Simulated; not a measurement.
**CsNbP2O8, response to strain**

Take CsNbP2O8 (space group C2/m, No. 12) as the base.

```yaml
crystal:
  lattice:
    - [4.40274, -2.62958, 0.00000]
    - [4.40274, 2.62958, 0.00000]
    - [-0.45592, 0.00000, 8.79671]
  atoms:
    - { symbol: Cs, position: [0.00000, 0.00000, 0.00000] }
    - { symbol: Nb, position: [0.00000, 0.00000, 0.50000] }
    - { symbol: P, position: [0.35369, 0.35369, 0.69502] }
    - { symbol: P, position: [0.64631, 0.64631, 0.30498] }
    - { symbol: O, position: [0.31580, 0.78963, 0.35242] }
    - { symbol: O, position: [0.68420, 0.21037, 0.64758] }
    - { symbol: O, position: [0.21037, 0.68420, 0.64758] }
    - { symbol: O, position: [0.78963, 0.31580, 0.35242] }
    - { symbol: O, position: [0.79329, 0.79329, 0.41331] }
    - { symbol: O, position: [0.20671, 0.20671, 0.58669] }
    - { symbol: O, position: [0.67789, 0.67789, 0.14084] }
    - { symbol: O, position: [0.32211, 0.32211, 0.85916] }
```

Cartesian axes are those of the cell as printed.

Strains are applied to the cell and any free atomic positions relax; under biaxial strain the out-of-plane vector relaxes too.

Calculations: PBEsol (PAW, no SOC), earlier PAW set.

Notes on the quantities. pressure: mean of the normal stresses, compression positive.

| change | smallest direct gap | band gap | width of the top valence band | pressure |
|---|---|---|---|---|
| base | 2.88 eV | 2.80 eV | 0.23 eV | 0.00 GPa |
| biaxial strain −1.71 %, plane normal [001], relaxed out of plane | 3.00 eV | 2.91 eV | 0.28 eV | 1.42 GPa |
| biaxial strain +0.92 %, plane normal [001], relaxed out of plane | 2.79 eV | 2.73 eV | 0.21 eV | -0.73 GPa |
| isotropic strain −0.59 % | 2.93 eV | 2.84 eV | 0.25 eV | 0.70 GPa |
| isotropic strain +5.82 % | 2.26 eV | 2.25 eV | 0.18 eV | -5.59 GPa |
| uniaxial strain ε_xx = +0.20 % | 2.87 eV | 2.80 eV | 0.22 eV | -0.06 GPa |
| uniaxial strain ε_zz = −2.27 % | 2.87 eV | 2.79 eV | 0.23 eV | 0.44 GPa |
| tensor shear ε_yz = −0.76 % | 2.88 eV | 2.82 eV | – | -0.04 GPa |

Gaps are read on the SCF mesh and a high-symmetry path. Stability against distortions was not tested. Under isotropic strain +5.82 % atoms moved by over 0.3 Å (layers or molecules slid or turned), so the response is not a plain elastic one.
